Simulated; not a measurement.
## Unnamed-code run on MnI2 (P-3m1, 3 atoms in the cell): self-consistent single point

Method of the run: LDA (PW92), default PAW files made with PBE (plane waves; the unnamed code).

Input as run:

Unnamed-code input:
```yaml
crystal:
  lattice:
    - [4.181086, 0.000000, 0.000000]
    - [-2.090543, 3.620926, 0.000000]
    - [0.000000, 0.000000, 7.167639]
  atoms:
    - { symbol: Mn, position_ang: [0.000000, 0.000000, 0.000000], spin: 4.0 }
    - { symbol: I, position_ang: [-0.000002, 2.413952, 1.654936] }
    - { symbol: I, position_ang: [2.090545, 1.206974, 5.512703] }
basis:
  ecutwfc: 420.0 eV
kpoints:
  mp_grid:
    grid: [7, 7, 4]
hamiltonian:
  xc: lda
  pseudopotentials:
    kind: paw
magnetization:
  spin_polarized: true
scf:
  occupations:
    method: fermi_dirac
    width: 0.02 eV
output:
  forces: true
  eigenvalues: true
  stress: true
```

The program printed (abridged):

```
WARN the atoms were moved onto the symmetric positions of the space group found under crystal.symmetry.tolerance 1.0e-5 (fractional …
WARN dft: RAYON_NUM_THREADS=1 ignored (pool sized by the plan → 1); use --threads N
Pseudopotentials: kind: paw
Pseudopotential: Mn, paw, valence charge 15
Pseudopotential: I, paw, valence charge 17
Crystal: 3 atoms, lattice volume = 108.514 Å³
Basis set: ecut = 420 eV, 2057 PW (Γ)
Bands: 32, of which v1, the nominal top of the filled ones, is band 25 counted from 1 (24 counted from 0)
Symmetry: 12 space group operations
Space group: P-3m1 (ITA 164), of the structure as read, at distance tolerance 4.8e-5 Å
Magnetic group: BNS 164.85 (UNI 1315), of the structure as read, at distance tolerance 4.8e-5 Å
k-points: 28 of 196
PAW frozen core: Mn, regenerated for the run's functional, and the local potential with it
PAW frozen core: I, regenerated for the run's functional, and the local potential with it
Initial density: superposition of atomic densities (chi_scale 0.1, normalization cell, long waves kept (reshape's long-wave potential 0.14 eV rms))
Starting moments: Σ|m| = 4 μB on 1 of 3 sites
Initial wavefunctions: pseudopotential atomic-orbital guess
Eigensolver: davidson
Functional: x = slater, c = lda
SCF iter   1: F=—  HF=-18554.140182 eV  |F-HF|=—  |Δ(HF+E_count)|=         —  Δρ=5.72e-2 (↑5.72e-2 ↓3.45e-2)  dr2=1.51e1  dr2_m=2.18e-1  M=4.444 μB ∫|m|=4.445 μB  β_m=0.30  ethr=3.10e-3  ⟨swp⟩=8.0  Hψ=8105  notcnv=0
Mixer restart at iter 1: flushing history
all-band conjugate gradients solve this SCF's bands
preconditioner: auto → none
SCF iter   2: F=—  HF=-18553.952838 eV  |F-HF|=—  |Δ(HF+E_count)|=   1.87e-1  Δρ=3.06e-2 (↑3.06e-2 ↓1.63e-2)  dr2=3.46e0  dr2_m=3.41e-1  M=4.998 μB ∫|m|=4.998 μB  β_m=0.39  ethr=3.10e-3  ⟨swp⟩=3.2  Hψ=4188  notcnv=0  defer=95
preconditioner: auto → Resta (q_TF=auto, 2.390 Å⁻¹)
spin=Collinear: Resta preconditioning applied to the charge; magnetization (m = ρ↑ − ρ↓) channel mixes plain (no charge-response kernel on spin).
SCF iter   3: F=—  HF=-18553.518852 eV  |F-HF|=—  |Δ(HF+E_count)|=   4.34e-1  Δρ=1.25e-2 (↑1.25e-2 ↓9.28e-3)  dr2=6.52e-1  dr2_m=8.03e-2  M=5.000 μB ∫|m|=5.000 μB  β_m=0.52  ethr=3.10e-3  ⟨swp⟩=3.0  Hψ=2679  notcnv=0  defer=107
SCF iter   4: F=—  HF=-18553.346145 eV  |F-HF|=—  |Δ(HF+E_count)|=   1.73e-1  Δρ=4.73e-3 (↑1.77e-3 ↓4.73e-3)  dr2=3.17e-2  dr2_m=3.97e-3  M=5.000 μB ∫|m|=5.000 μB  β_m=0.71  ethr=1.33e-3  ⟨swp⟩=3.1  Hψ=2793  notcnv=0  defer=112
SCF iter   5: F=—  HF=-18553.374817 eV  |F-HF|=—  |Δ(HF+E_count)|=         —  Δρ=2.77e-3 (↑5.60e-4 ↓2.77e-3)  dr2=1.28e-2  dr2_m=1.53e-3  M=5.000 μB ∫|m|=5.000 μB  β_m=0.71  ethr=6.48e-5  ⟨swp⟩=3.0  Hψ=2849  notcnv=0  defer=134
Mixer restart at iter 5: flushing history
SCF iter   6: F=—  HF=-18553.376987 eV  |F-HF|=—  |Δ(HF+E_count)|=   2.17e-3  Δρ=1.99e-3 (↑1.99e-3 ↓4.46e-4)  dr2=2.18e-3  dr2_m=1.20e-3  M=5.000 μB ∫|m|=5.000 μB  β_m=0.70  ethr=2.62e-5  ⟨swp⟩=3.0  Hψ=3660  notcnv=0  defer=134
SCF iter   7: F=—  HF=-18553.375575 eV  |F-HF|=—  |Δ(HF+E_count)|=   1.41e-3  Δρ=5.92e-4 (↑2.51e-4 ↓5.92e-4)  dr2=8.74e-4  dr2_m=3.87e-5  M=5.000 μB ∫|m|=5.000 μB  β_m=0.70  ethr=4.45e-6  ⟨swp⟩=2.1  Hψ=3608  notcnv=0  defer=134
SCF iter   8: F=—  HF=-18553.375470 eV  |F-HF|=—  |Δ(HF+E_count)|=   1.05e-4  Δρ=1.62e-4 (↑7.97e-5 ↓1.62e-4)  dr2=9.42e-5  dr2_m=4.05e-6  M=5.000 μB ∫|m|=5.000 μB  β_m=0.85  ethr=1.78e-6  ⟨swp⟩=2.0  Hψ=2246  notcnv=0  defer=134
SCF iter   9: F=—  HF=-18553.375485 eV  |F-HF|=—  |Δ(HF+E_count)|=   1.51e-5  Δρ=1.04e-4 (↑4.08e-5 ↓1.04e-4)  dr2=2.88e-5  dr2_m=1.50e-6  M=5.000 μB ∫|m|=5.000 μB  β_m=0.92  ethr=1.92e-7  ⟨swp⟩=1.8  Hψ=2011  notcnv=0  defer=134
SCF iter  10: F=—  HF=-18553.375488 eV  |F-HF|=—  |Δ(HF+E_count)|=   2.93e-6  Δρ=2.60e-5 (↑1.29e-5 ↓2.60e-5)  dr2=2.02e-6  dr2_m=6.61e-8  M=5.000 μB ∫|m|=5.000 μB  β_m=0.91  ethr=5.88e-8  ⟨swp⟩=2.0  Hψ=2203  notcnv=0  defer=134
SCF iter  11: F=—  HF=-18553.375488 eV  |F-HF|=—  |Δ(HF+E_count)|=   9.98e-8  Δρ=3.28e-6 (↑3.28e-6 ↓2.76e-6)  dr2=4.54e-8  dr2_m=3.40e-10  M=5.000 μB ∫|m|=5.000 μB  β_m=0.90  ethr=4.11e-9  ⟨swp⟩=2.2  Hψ=2459  notcnv=0  defer=134
SCF iter  12: F=-18553.375488 eV  HF=-18553.375488 eV  |F-HF|=2.31e-9  |Δ(HF+E_count)|=   1.80e-8  Δρ=6.08e-7 (↑6.08e-7 ↓5.59e-7)  dr2=2.69e-9  dr2_m=1.49e-11  M=5.000 μB ∫|m|=5.000 μB  ethr=9.26e-11  ⟨swp⟩=10.5  Hψ=9265  notcnv=0
SCF 1 converged in 12 iterations: F = -18553.375488 eV  dr2 = 2.69e-9
SCF converged after 12 iterations
Magnetization: 5.0000 μB (27.0000 up, 22.0000 down)
Absolute magnetization: 5.0002 μB (∫|ρ↑−ρ↓|, with the PAW one-centre terms)
Spin contamination: 0.0085 ħ² per cell (⟨S²⟩ above its minimum at these occupations)
Per-site moments (μB) at R_I (Å): [(4.434617457502283, 1.207291882594969), (0.11025901561533889, 1.207291882594969), (0.1102590156153392, 1.207291882594969)]
Free energy (F): -18553.375488 eV
Harris-Foulkes:  -18553.375488 eV  (|F-HF|=2.31e-9)
Internal energy: -18553.375488 eV  (E = F + TS)
E sigma→0 (E₀):  -18553.375488 eV
Fermi energy:    5.985925 eV
--- Per-component energies (eV) ---
  E_band       = -1150.196147
  E_kinetic    = 676.764670
  E_local      = -7421.837999  (includes V_loc(G=0)·N_el)
  E_nonlocal   = 85.804501
  E_hartree    = 3527.271313
  E_xc         = -362.705296
  E_vxc        = -396.384117  (∫ρ·V_xc dr)
  E_paw        = -10569.564548  (= ΣΔE_a)
  E_vpaw       = -1149.086090  (= ΣTr[D̂ρ^β])
  E_aug_tail   = 0.000125  (compensation charges beyond the density's cutoff)
  E_ewald      = -4491.054637
  E_core_change = 1.946383  (= ΣΔE_core)
  E_smearing   = -0.000000  (= −TS)
  E_closure    = -0.000000  (closes the sum)
  Σ components = -18553.375488   (vs F -18553.375488, Δ=0.00e0)
--- Forces (eV/Å), atoms counted from 1 ---
  atom   1  Mn    -0.00000000    -0.00000000     0.00000000
  atom   2  I     -0.00000000     0.00000000    -0.44724454
  atom   3  I      0.00000000    -0.00000000     0.44724454
  max |Σ_I F_I| component: 1.16e-18 eV/Å
--- Stress (GPa, compression-positive) ---
       -3.679496       0.000000      -0.000000
        0.000000      -3.679496      -0.000000
       -0.000000       0.000000      -3.070698
  P = ⅓ Tr σ = -3.4766 GPa (-34.766 kbar)
  The stress holds the Pulay correction. Without it, at fixed plane waves, as pw.x and ABINIT print it: P = -3.5060 GPa
--- Band table (eV; the first three rows and the last of 56) ---
  k-point 0 ↑: bands = ["-75.0929", "-44.1962", "-44.1962", "-44.1930", "-38.9627", "-38.9627", "-38.9626", "-38.9626", "-38.9496", "-38.9496", "-38.9489", "-38.9489", "-38.9438", "-38.9435", "-7.4487", "-6.8016", "1.0141", "2.1984", "2.1984", [...]
  k-point 1 ↑: bands = ["-75.0929", "-44.1962", "-44.1962", "-44.1930", "-38.9627", "-38.9627", "-38.9626", "-38.9626", "-38.9496", "-38.9496", "-38.9490", "-38.9490", "-38.9437", "-38.9436", "-7.4107", "-6.8532", "1.2209", "2.2023", "2.2023", [...]
  k-point 2 ↑: bands = ["-75.0929", "-44.1962", "-44.1962", "-44.1930", "-38.9628", "-38.9628", "-38.9627", "-38.9627", "-38.9496", "-38.9496", "-38.9490", "-38.9490", "-38.9437", "-38.9436", "-7.3646", "-6.9128", "1.4890", "2.2063", "2.2063", [...]
  k-point 27 ↓: bands = ["-70.5402", "-39.7617", "-39.7617", "-39.7540", "-38.9383", "-38.9380", "-38.9379", "-38.9374", "-38.9258", "-38.9250", "-38.9248", "-38.9246", "-38.9192", "-38.9192", "-6.5658", "-6.5074", "1.6812", "2.0835", "2.4074", [...]
```

The run converged in 12 iterations.

The starting cell comes from a database of computed structures (which also holds hypothetical and non-ambient phases and stackings), without a prior relaxation at this level. Its lattice was rescaled by up to half a per cent. Spin-orbit coupling is off. With one magnetic atom in the cell only a parallel order is possible. With a pressure of about -3 GPa the cell is away from its equilibrium volume at this level. The unnamed code's pressure includes its estimate of the finite-basis (Pulay) stress.
